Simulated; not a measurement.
A calculation on MoS2 (R3m, No. 160, 3 atoms in the cell; start mp-1434; a measured phase of this formula has another space group) returned lattice constant a 3.185 Å, lattice parameter c 19.500 Å, cohesive energy 4.82 eV/atom.

Task: Which level of theory produced these numbers?
A) PBE
B) r²SCAN
C) LDA
D) r²SCAN+rVV10

Result: B, r²SCAN

The others give: r²SCAN+rVV10 3.175 Å, 18.588 Å, 5.04 eV/atom; LDA 3.126 Å, 17.976 Å, 6.29 eV/atom; PBE 3.185 Å, 22.118 Å, 5.03 eV/atom.

Unless a cell is named, each level is at its own relaxed cell (LDA 16.91, PBE 21.59, r²SCAN 19.04, r²SCAN+rVV10 18.03 Å³/atom).

The crystal itself was run without spin with r²SCAN+rVV10, LDA, PBE, r²SCAN; a magnetic state was not tried in these runs.

Caveats: the relaxation could not lower the start's symmetry, so the cell can be a saddle point above a distorted one (r²SCAN+rVV10, LDA, PBE, r²SCAN). The program's density-functional and Hartree–Fock values are scalar-relativistic unless marked +SOC, with PAW data made under PBE.

A start named mp-… is a Materials Project structure, which need not be a measured phase.
